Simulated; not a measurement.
Defect migration in AlRu (Pm-3m): Al vacancy, neutral cell. The step: a nearby Al atom hops onto the vacant site; the atom moves 3.02 Å along (-1.00, 0.00, 0.00) of the unit cell; the moving atom starts with neighbours 4 Al at 3.00, Al at 3.00; 4 Ru at 2.59, 4 Ru at 2.60 Å and ends with 5 Al at 3.00; 4 Ru at 2.59, 4 Ru at 2.60 Å. DFT values are from the program (plane-wave PAW, 420 eV unless said) in a cell of 54 host sites, spin-restricted, static, with no finite-size correction. Forms of the defect that were not tried may lie lower. The start lies 0.70 eV above the lowest site run (PBE). For the PBE band: the saddle point's order was not checked, and it lies on a symmetry element of the cell, where a band can be held.

```json
[
 {"Level": "CHGNet universal potential (has no charge state), its own band", "Forward barrier (eV)": "1.61", "Cost of the band or of the saddle's single point": "-"},
 {"Level": "PBE, a 2×2×2 k-point mesh shifted by half a step, band relaxed", "Forward barrier (eV)": "2.24", "Cost of the band or of the saddle's single point": "very roughly 60 core-minutes"},
 {"Level": "PBE, a 3×3×3 k-point mesh shifted by half a step, same geometries", "Forward barrier (eV)": "2.17", "Cost of the band or of the saddle's single point": "roughly 6 core-minutes"},
 {"Level": "r2SCAN at 500 eV, a 2×2×2 k-point mesh shifted by half a step, same geometries", "Forward barrier (eV)": "2.33", "Cost of the band or of the saddle's single point": "roughly 8 core-minutes"}
]
```

The program is a quantum-chemistry and plane-wave code.
